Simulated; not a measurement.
The parent structure is Nb in the bcc (W type) structure (space group Im-3m, No. 229; a = 3.248 Å; relaxed with 0.1 eV smearing). Axes: x, y, z lie along the cube axes.

All numbers come from LDA, no spin-orbit coupling.

Before the change:

```
Property                         Value
-----------------------------  -------
Shortest interatomic distance  2.813 Å
```

Now apply this change: a pure shear with ε_xy = ε_yx = 0.0171, atoms relaxed at fixed cell.

Task: Predict the new energy relative to the base, stress and shortest interatomic distance.

Result: The energy grows by 0.6 meV/atom; the stress (xx, yy, zz, yz, xz, xy; compression positive) is (0.0, 0.0, 0.2, 0.0, 0.0, -0.4) GPa; the shortest interatomic distance falls by 0.032 Å to 2.781 Å.

The cells carry an imposed strain or load. No phonon test of stability was made. All final runs are without spin polarisation.
